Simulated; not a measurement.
A self-consistent single point of FeGe (P6mm, 6 atoms in the cell) with the unnamed code.

Method: LDA (PW92), default PAW files made with PBE (plane waves; the unnamed code).

```
CELL_PARAMETERS angstrom
      4.97261     0.00000     0.00000
     -2.48631     4.30641     0.00000
      0.00000     0.00000     4.09518
ATOMIC_POSITIONS crystal
  Fe 0.50000 0.00000 0.00000
  Fe 0.50000 0.50000 0.00000
  Fe 0.00000 0.50000 0.00000
  Ge 0.00000 0.00000 0.01221
  Ge 0.33333 0.66667 0.50000
  Ge 0.66667 0.33333 0.50000
```
Moments meant for the start (each program seeds them in its own way; μB, in the order of the atoms Fe Fe Fe Ge Ge Ge): 4.0 4.0 4.0 0.0 0.0 0.0.

Reference input (self-consistent single point, DFT, LDA (PW92), plane waves, default PAW files made with PBE): basis.ecutwfc = 420 eV; kpoints.mp_grid.grid = 5 5 5; hamiltonian.xc = lda; hamiltonian.pseudopotentials = {kind: paw} (the program's default PAW files); magnetization.spin_polarized = true; scf.occupations.method = fermi_dirac; scf.occupations.width = 0.1 eV. This run's input differs from it in these lines:

Unnamed-code input:
```diff
@@ -16,3 +16,3 @@
   mp_grid:
-    grid: [5, 5, 5]
+    grid: [8, 8, 8]
 hamiltonian:
@@ -25,4 +25,4 @@
   occupations:
-    method: fermi_dirac
-    width: 0.1
+    method: methfessel_paxton
+    width: 1.0
 output:
```

Output (repeated stretches shortened):

```
SCF iter   1: F=—  HF=-25911.018633 eV  |F-HF|=—  |Δ(HF+E_count)|=         —  Δρ=2.03e-1 (↑2.03e-1 ↓1.53e-1)  dr2=4.09e0  dr2_m=2.50e1  M=3.785 μB ∫|m|=4.238 μB  β_m=0.30  ethr=3.10e-3  ⟨swp⟩=6.2  Hψ=23804  notcnv=0
Mixer restart at iter 1: flushing history
all-band conjugate gradients solve this SCF's bands
preconditioner: auto → Kerker (q_TF=auto, 2.740 Å⁻¹)
spin=Collinear: Kerker preconditioning applied to the charge; magnetization (m = ρ↑ − ρ↓) channel mixes plain (no charge-response kernel on spin).
   [... lines left out ...]
SCF iter  41: F=-25908.005778 eV  HF=-25908.005779 eV  |F-HF|=7.46e-7  |Δ(HF+E_count)|=   7.17e-8  S|Δr|=    0.00e0  Δρ=1.80e-5 (↑1.80e-5 ↓1.67e-5)  dr2=9.28e-7  dr2_m=1.28e-9  M=-3.974 μB ∫|m|=4.525 μB  β_m=0.71  ethr=1.69e-9  ⟨swp⟩=2.0  Hψ=8612  [...]
SCF iter  42: F=-25908.005779 eV  HF=-25908.005779 eV  |F-HF|=1.16e-8  |Δ(HF+E_count)|=   1.06e-7  S|Δr|=    0.00e0  Δρ=4.22e-6 (↑4.22e-6 ↓3.03e-6)  dr2=3.05e-8  dr2_m=4.45e-9  M=-3.975 μB ∫|m|=4.525 μB  ethr=1.11e-10  ⟨swp⟩=9.2  Hψ=31127  notcnv=0
SCF 1 converged in 42 iterations: F = -25908.005779 eV  dr2 = 3.05e-8
Stability not checked (fill_not_monotonic)
Magnetization: -3.9746 μB (43.0127 up, 46.9873 down)
Absolute magnetization: 4.5274 μB (∫|ρ↑−ρ↓|, with the PAW one-centre terms)
Spin contamination: 0.1058 ħ² per cell (⟨S²⟩ above its minimum at these occupations)
   [... lines left out ...]
Free energy (F): -25908.005779 eV
Fermi energy:    14.092297 eV
   [... lines left out ...]
  atom   6  Ge    -0.00000000    -0.00000000     0.05535626
--- Stress (GPa, compression-positive) ---
      -11.697399       0.000000       0.000000
        0.000000     -11.697399      -0.000000
        0.000000      -0.000000     -15.895313
  P = ⅓ Tr σ = -13.0967 GPa (-130.967 kbar)
  The stress holds the Pulay correction. Without it, at fixed plane waves, as pw.x and ABINIT print it: P = -13.1911 GPa
```

The run converged in 42 iterations. Against the reference run the free energy goes up by 21.6 meV/atom, the pressure goes from -13.33 to -13.10 GPa, the largest force goes from 0.212 to 0.219 eV/Å and the size of the net moment goes from 0.61 to 0.66 μB/atom. Mesh, smearing method and width all change at once, so these shifts are not the effect of the denser mesh alone. The free energies also hold different smearing terms (-0.17 eV per cell in the reference, +0.04 eV here), which differ by more than the whole rise. A Methfessel-Paxton width of 1.0 eV is far too broad for the d bands of a magnetic metal.

The starting cell comes from a database of computed structures (which also holds hypothetical and non-ambient phases and stackings), without a prior relaxation at this level. Its lattice was rescaled by up to half a per cent. One atom was moved a little off its site on purpose. The magnetic order is ferromagnetic within the iron layer, reached from the typed start; others were not searched systematically. With one iron layer, the cell cannot hold the antiferromagnetic stacking of layers that hexagonal FeGe has in nature. With a pressure of about -13 GPa the cell is away from its equilibrium volume at this level. The unnamed code's pressure includes its estimate of the finite-basis (Pulay) stress.

Cost on one core of a shared machine: roughly 4 min.
